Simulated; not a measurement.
Start of a relaxation of (Ru,Rh) alloy cell RhRu (hexagonal close-packed start), prepared with a machine-learned potential:

```xyz
16
Lattice="-0.0006 -4.7391 -4.3538 0.0006 4.7391 -4.3538 5.4715 0.0007 4.3538" Properties=species:S:1:pos:R:3 pbc="T T T"
Ru     1.3735    -0.8152    -3.2389
Rh     5.4753     1.5922     1.0989
Rh     5.4747    -3.1469     1.0780
Rh     4.1024    -0.7854     1.0904
Ru     2.7283     1.5937    -3.3243
Ru     2.7277    -3.1454    -3.2064
Ru     1.3741     3.9239    -3.2918
Rh     4.1024    -0.7854    -3.2673
Ru     2.7328    -1.6045    -1.0884
Rh     1.3788     0.7844    -1.0884
Rh     1.3575     0.7692    -5.4422
Ru     0.0373     3.1793    -5.4422
Rh     4.0856     0.7994    -1.0885
Ru     4.0911    -3.9220    -1.0885
Rh     2.7317     3.1508    -1.0884
Ru    -0.0011    -1.5829    -5.4423
```

These are PBE (plane waves to 420 eV, PAW) values and carry that method's errors. Scalar-relativistic, without spin–orbit coupling; the runs are not spin-polarised. Its k-point mesh 6×6×6, Fermi–Dirac width 0.05 eV.

Held fixed: nothing of the cell; free forces relaxed under 0.03 eV/Å.

What does it relax into, and how much energy is released?

The energy falls by 0.086 eV, and the end has space group Cm, which the start had and the run cannot lower.

```xyz
16
Lattice="0.0004 -4.7233 -4.3201 -0.0004 4.7233 -4.3201 5.4504 -0.0004 4.3201" Properties=species:S:1:pos:R:3 pbc="T T T"
Ru     1.3716    -0.7967    -3.2249
Rh     5.4588     1.5881     1.0886
Rh     5.4592    -3.1351     1.0714
Rh     4.0830    -0.7794     1.0849
Ru     2.7147     1.5675    -3.2680
Ru     2.7151    -3.1558    -3.2122
Ru     1.3712     3.9265    -3.2553
Rh     4.0830    -0.7794    -3.2450
Ru     2.7335    -1.5911    -1.0800
Rh     1.3420     0.7653    -1.0800
Rh     1.3722     0.7825    -5.4001
Ru     0.0144     3.1657    -5.4001
Rh     4.0838     0.7847    -1.0800
Ru     4.0865    -3.9150    -1.0800
Rh     2.7282     3.1367    -1.0800
Ru    -0.0139    -1.5680    -5.4001
```
